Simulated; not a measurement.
Consider a periodic stack without vacuum, Mo3Si (1 1 1) on silicon (1 1 1) (film strained to the substrate, started from cuts of the bulks and a machine-learned relaxation; slabs Si30 and Si7Mo24, which can lie off the formulas): substrate slab Si30, film Si7Mo24, surface cells [[1, -2], [1, 1]] and [[1, 0], [-1, 1]], film strained by -3.5 and -3.5 %, outermost planes Si/Si and Mo/Mo as cut, which need not be the usual terminations and can put a slab off its formula. Its start:

```
CELL_PARAMETERS angstrom
      6.69935     0.00000    -0.08802
     -3.34968     5.80181    -0.01368
     -1.79222     1.15417    27.42549
ATOMIC_POSITIONS crystal
  Si 0.78141 0.10406 0.02030
  Si 0.62520 0.65961 0.02236
  Si 0.33846 0.83136 0.02262
  Si 0.00228 0.23360 0.09361
  Si 0.66420 0.55925 0.10378
  Si 0.32818 0.88621 0.10456
  Si 0.00055 0.54709 0.13011
  Si 0.67818 0.89370 0.13203
  Si 0.33296 0.21912 0.12842
  Si 0.02604 0.53864 0.21639
  Si 0.69492 0.87505 0.21729
  Si 0.35846 0.20635 0.21574
  Si 0.03427 0.86899 0.24506
  Si 0.70007 0.20335 0.24521
  Si 0.36705 0.53484 0.24479
  Si 0.05783 0.85737 0.33115
  Si 0.72513 0.19177 0.33130
  Si 0.39108 0.52197 0.33093
  Si 0.06464 0.18614 0.35983
  Si 0.73350 0.52108 0.36033
  Si 0.39898 0.85185 0.35876
  Si 0.08947 0.17590 0.44620
  Si 0.76460 0.51552 0.44716
  Si 0.42805 0.83938 0.44449
  Si 0.10092 0.50672 0.47630
  Si 0.77267 0.84465 0.47809
  Si 0.43337 0.17570 0.47072
  Si 0.10020 0.52300 0.56271
  Si 0.88510 0.96321 0.56166
  Si 0.46851 0.94577 0.53536
  Si 0.82798 0.59584 0.63592
  Si 0.50746 0.92349 0.68171
  Mo 0.41411 0.25375 0.65700
  Mo 0.21815 0.91022 0.60206
  Mo 0.17345 0.51292 0.65774
  Mo 0.51187 0.69132 0.60371
  Mo 0.91659 0.01704 0.65703
  Mo 0.72738 0.20359 0.60177
  Si 0.18856 0.24801 0.73915
  Si 0.86773 0.57333 0.79435
  Mo 0.77751 0.91148 0.76613
  Mo 0.59625 0.58381 0.71211
  Mo 0.52621 0.15961 0.76607
  Mo 0.84691 0.33466 0.71180
  Mo 0.27772 0.66105 0.76621
  Mo 0.09811 0.83732 0.71160
  Si 0.54642 0.89766 0.84773
  Si 0.22644 0.22196 0.90702
  Mo 0.13789 0.55883 0.87706
  Mo 0.95845 0.23648 0.82142
  Mo 0.88599 0.81039 0.87669
  Mo 0.20648 0.98604 0.82176
  Mo 0.63457 0.30890 0.87652
  Mo 0.45653 0.48465 0.82160
  Si 0.90437 0.54770 0.95086
  Mo 0.50999 0.25337 0.98779
  Mo 0.32275 0.89356 0.92992
  Mo 0.19467 0.42556 0.99250
  Mo 0.55411 0.63047 0.92988
  Mo 0.02272 0.94200 0.98787
  Mo 0.81950 0.12968 0.92904
```

The start was prepared with a machine-learned potential, and the result is one local minimum, with the in-plane cell held and forces under 0.04 eV/Å; the film can end far from its bulk form.

Method: PBE (plane waves to 420 eV, PAW). Spin–orbit coupling is left out; the runs are not spin-polarised; PBE gaps are too small against experiment. Its k-point mesh 5×5×1, Fermi–Dirac width 0.05 eV.

Task: Predict the relaxed interface.

Result: The interface area is 38.9 Å², the period is 26.85 Å and the heights between the nearest atoms of the two slabs at the two interfaces comes out as 0.37 and 1.21 Å. The Mo–Si contacts across the interfaces within 1.22 times the sum of covalent radii is 28, mean 2.64 Å.
